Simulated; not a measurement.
HgTe in the zinc blende structure (space group F-43m, No. 216)

```yaml
crystal:
  lattice:
    - [0.00000, 3.28640, 3.28640]
    - [3.28640, 0.00000, 3.28640]
    - [3.28640, 3.28640, 0.00000]
  atoms:
    - { symbol: Te, position: [0.75000, 0.75000, 0.75000] }
    - { symbol: Hg, position: [0.00000, 0.00000, 0.00000] }
```

Method: r2SCAN, no SOC. k-mesh 12×12×12 (Γ-centred); smearing 0.05 eV (Fermi–Dirac).

| Quantity | Result |
|---|---|
| Volume per atom | 35.49 Å³ |
| Density | 7.68 g/cm³ |
| Band gap | zero |
| Total energy | -10411.522 eV/atom (σ→0; compares only within this code and set-up) |

Spin-orbit coupling, missing from the scalar runs, can matter with Hg and Te. No phonon test of stability was made. The final runs are not spin-polarised. The zero gap is a property of the material: zinc blende HgTe is a semimetal with an inverted band order, its filled and empty bands touching at Γ.
